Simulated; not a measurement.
# SrVO3 under a change: non-magnetic

Base system: SrVO$_{3}$ in the cubic perovskite structure (space group Pm-3m, No. 221; a = 3.841 Å; ferromagnetic).

Modification: spin polarisation is switched off and the cell is relaxed again.

Calculations: r2SCAN, no spin-orbit coupling. Γ-centred 12×12×12 mesh, Fermi–Dirac width 0.05 eV.

| quantity | base | changed | shift |
|---|---|---|---|
| volume per atom | 11.33 Å³ | 11.22 Å³ | -0.11 Å³ |
| lattice parameter a | 3.841 Å | 3.828 Å | -0.013 Å |
| space group (of the atoms, moments ignored) | Pm-3m (No. 221) | Pm-3m (No. 221) | – |
| shortest interatomic distance | 1.920 Å | 1.914 Å | -0.006 Å |
| energy relative to the base (σ→0) (to 0.01 eV only) | 0.00 eV/atom | +0.01 eV/atom | +0.01 eV/atom |
| band gap | zero | zero | – |

The magnetic state is the one reached from the starting moments; real SrVO$_{3}$ is a paramagnetic metal without magnetic order, so the ferromagnetic base is a result of r2SCAN, not a property of the material. Antiferromagnetic orders were not tried in this five-atom cell. No phonon test of stability was made. No Hubbard U is applied, and correlation can decide whether such a compound is a metal. Spin-polarised in the final run: base; the other runs are not.
